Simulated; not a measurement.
A slab with vacuum along the third vector:

```yaml
crystal:
  lattice:
    - [3.27949, 0.00000, 0.00000]
    - [-1.63974, 2.84012, 0.00000]
    - [0.00000, 0.00000, 30.00000]
  atoms:
    - { symbol: O, position: [0.66667, 0.33333, 0.28907] }
    - { symbol: Zn, position: [0.33333, 0.66667, 0.29073] }
    - { symbol: O, position: [0.33333, 0.66667, 0.37345] }
    - { symbol: Zn, position: [0.66667, 0.33333, 0.37307] }
    - { symbol: O, position: [0.66667, 0.33333, 0.45774] }
    - { symbol: Zn, position: [0.33333, 0.66667, 0.45783] }
    - { symbol: O, position: [0.33333, 0.66667, 0.54233] }
    - { symbol: Zn, position: [0.66667, 0.33333, 0.54222] }
    - { symbol: O, position: [0.66667, 0.33333, 0.62651] }
    - { symbol: Zn, position: [0.33333, 0.66667, 0.62690] }
    - { symbol: O, position: [0.33333, 0.66667, 0.71085] }
    - { symbol: Zn, position: [0.66667, 0.33333, 0.70928] }
```

Slab: 12 atoms, O6Zn6, 12.7 Å thick, cut from wurtzite ZnO along (0001) and flattened by the PBE relaxation into nearly planar, graphite-like layers, so that its two faces are almost alike; k 9x9x1, smearing 0.025 eV, dipole-corrected; single point; on the structure that PBE left under its start's symmetry; no spin, no spin-orbit, no U.

Problem. Give the highest filled level below the top vacuum level at the level r2SCAN, at the PBE geometry.

Solution. 5.43 eV

Problem. What is the computed gap of the slab on its k-mesh (r2SCAN, at the PBE geometry)?

Solution. 1.50 eV

Problem. Give the surface energy (mean of the two faces, against bulk wurtzite ZnO) at the level r2SCAN, at the PBE geometry.

Solution. 85 meV/Å^2
